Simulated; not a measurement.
## MoS2 under a change: Mo → Ru

Take MoS₂ in the 2H-MoS2 type structure (space group P6_3/mmc, No. 194; a = 3.1494 Å, c = 12.0903 Å; layered, stacked along the Cartesian z axis) as the base.

Perturbation: full substitution Mo → Ru, then cell and atoms are relaxed.

Computed with PBE-D3(BJ) (plane waves to 420 eV, PAW, without spin-orbit coupling). k-mesh 16×16×5 (Γ-centred); smearing 0.05 eV (Fermi–Dirac), for the changed cell.

- Volume per atom: 17.19 Å³ (base 17.31 Å³)
- Density: 5.32 g/cm³ (base 5.12 g/cm³)
- Lattice parameter a: 327.9 pm (base 314.9 pm)
- c/a ratio: 3.378 (base 3.839)
- Space group: P6_3/mmc (No. 194) (base P6_3/mmc (No. 194))
- Shortest interatomic distance: 236.7 pm (base 240.0 pm)
- Band gap: zero (base 0.78 eV)

Whether these cells are dynamically stable was not tested. As relaxed here, RuS2 is a hypothetical phase, not in the database extracts checked. The final runs are not spin-polarised. RuS2 has a high density of states at the Fermi level and may be magnetic at this level.

The program is a first-principles code.
